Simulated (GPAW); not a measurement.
GPAW run on LiBr (Fm-3m, 2 atoms in the cell): self-consistent single point.

Level of theory: PBEsol, GPAW PAW datasets PBEsol (made by gpaw-setup) (plane waves; GPAW).

```yaml
crystal:
  lattice:
    - [0.00000, 2.75999, 2.75999]
    - [2.75999, 0.00000, 2.75999]
    - [2.75999, 2.75999, 0.00000]
  atoms:
    - { symbol: Li, position: [0.00000, 0.00000, 0.00000] }
    - { symbol: Br, position: [0.50000, 0.50000, 0.50000] }
```

Reference input (self-consistent single point, DFT PBE, plane waves, GPAW PAW datasets PBE (gpaw-data 1.0.1)): mode = pw; ecut = 600 eV; xc = PBE; kpts = 10 10 10; mesh shift (steps) = 0 0 0; occupations.name = fermi-dirac; occupations.width = 0.02 eV; nbands = -4; convergence.density = 1e-05 e/electron; convergence.bands = -2; symmetry.symmorphic = false; symmetry.tolerance = 0.0005. This run's input differs from it in these lines:

```diff
@@ -13,3 +13,3 @@
 calc = GPAW(mode={'name': 'pw', 'ecut': 600},
-            xc='PBE',
+            xc='PBEsol',
             kpts={'size': (10, 10, 10), 'gamma': True},
```

Its files differ too (potentials: GPAW PAW datasets PBEsol (made by gpaw-setup)).

Log, with long lists cut:

```
     iter     time        total  log10-change:
                         energy   eigst   dens
iter:   1 --:--:--    -6.891396   +0.53
iter:   2 --:--:--    -6.892476   -0.30  -1.37
iter:   3 --:--:--    -6.901316   -1.05  -1.39
iter:   4 --:--:--    -6.900459   -1.61  -2.14
iter:   5 --:--:--    -6.900261c  -2.11  -2.22
iter:   6 --:--:--    -6.900216c  -2.55  -2.85
iter:   7 --:--:--    -6.900207c  -2.96  -3.07
iter:   8 --:--:--    -6.900193c  -3.39  -3.13
iter:   9 --:--:--    -6.900192c  -3.73  -3.71
iter:  10 --:--:--    -6.900192c  -4.38  -4.00
iter:  11 --:--:--    -6.900192c  -4.87  -4.29
iter:  12 --:--:--    -6.900192c  -5.30  -5.01c
iter:  13 --:--:--    -6.900192c  -5.82  -5.78c
iter:  14 --:--:--    -6.900192c  -6.85  -5.81c
iter:  15 --:--:--    -6.900192c  -7.68c -5.76c
Converged after 15 iterations.

Dipole moment: (0.000000, 0.000000, 0.000000) |e|*Ang

Energy contributions relative to reference atoms: (reference = -71056.392437)

Kinetic:         +7.615270
Potential:       -8.127955
External:        +0.000000
XC:              -6.385183
Entropy (-ST):   -0.000000
Local:           -0.002324
SIC:             +0.000000
--------------------------
Free energy:     -6.900192
Extrapolated:    -6.900192

Showing only first 2 kpts
 Kpt  Band  Eigenvalues  Occupancy
  0     2      0.68828    2.00000
  0     3      0.68828    2.00000
  0     4      5.41727    0.00000
  0     5     12.86700    0.00000

  1     2      0.56176    2.00000
  1     3      0.56176    2.00000
  1     4      5.95519    0.00000
  1     5     10.92818    0.00000

Fermi level: 2.89968

Gap: 4.726 eV
Transition (v -> c):
   [... lines left out ...]
Direct/indirect transitions are different
Direct gap: 4.729 eV
Transition at: (s=0, k=0, n=3, [0.00, 0.00, 0.00])
Energy (eV): -6.900192

Forces in eV/Ang:
  0 Li    0.00000   -0.00000    0.00000
  1 Br    0.00000   -0.00000    0.00000

Stress tensor:
     0.009140     0.000000    -0.000000
     0.000000     0.009140    -0.000000
    -0.000000    -0.000000     0.009140
Stress (GPa, Voigt): [ 1.4644  1.4644  1.4644 -0.     -0.      0.    ]
```

The run converged in 15 iterations. GPAW prints stress with tension positive. Against the reference run the pressure goes from -0.10 to -1.46 GPa and the gap on the mesh goes from 4.887 to 4.726 eV.

The starting cell comes from a database of computed structures (which also holds hypothetical and non-ambient phases and stackings), without a prior relaxation at this level. Its lattice was rescaled by a random factor within 2.5 % of one.
